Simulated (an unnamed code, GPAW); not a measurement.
## Code comparison for Ni2Sn4Au (R-3m, 7 atoms in the cell)

Self-consistent single point.

```xyz
7
Lattice="2.1197 1.2238 8.8745 -2.1197 1.2238 8.8745 0.0000 -2.4476 8.8745" Properties=species:S:1:pos:R:3 pbc="T T T"
Ni     0.0000     0.0000    10.6654
Ni     0.0000     0.0000    15.9580
Sn     0.0000     0.0000     7.9740
Sn     0.0000     0.0000    18.6495
Sn     0.0000     0.0000     2.9546
Sn     0.0000     0.0000    23.6688
Au     0.0000     0.0000    13.3117
```

Shared settings, as the unnamed code writes them: kpoints.mp_grid.grid = 3 3 3; scf.occupations.method = fermi_dirac; scf.occupations.width = 0.0073 Ry. Potentials and cutoffs stand in the table.

```
code                                                    model  pressure (GPa)  largest force (eV/Å)   cutoff
------  -----------------------------------------------------  --------------  --------------------  -------
GPAW    PBEsol, GPAW PAW datasets PBEsol (made by gpaw-setup)           -1.40                 0.580   800 eV
unnamed                       PBEsol, PAW files made with PBE           -1.32                 0.599  default
```

Size of the force on each atom (eV/Å): Sizes of forces hide their directions.

| code | Ni1 | Ni2 | Sn3 | Sn4 | Sn5 | Sn6 | Au7 |
|---|---|---|---|---|---|---|---|
| GPAW | 0.183 | 0.183 | 0.095 | 0.095 | 0.580 | 0.580 | 0.000 |
| unnamed code | 0.119 | 0.119 | 0.099 | 0.099 | 0.599 | 0.599 | 0.000 |

On the unnamed code's run: spin-orbit coupling is off. Spin polarisation is off.

The spread over the programs that give each value: pressure within 0.08 GPa; largest force within 0.019 eV/Å.

The unnamed code's pressure is given at a fixed set of plane waves, as the other plane-wave codes print theirs.

On the base mesh (4 4 4) the same programs gave: the unnamed code pressure -1.36 GPa, largest force 0.105 eV/Å; GPAW pressure -1.43 GPa, largest force 0.083 eV/Å. The large forces in the tables above thus come mostly from the coarse 3 3 3 mesh, which both codes share, and not from the structure.

The starting cell comes from a database of computed structures (which also holds hypothetical and non-ambient phases and stackings), without a prior relaxation at this level.

Left out of this page: FLEUR (not drawn, or without a comparable value).

Keys are those of the unnamed code.
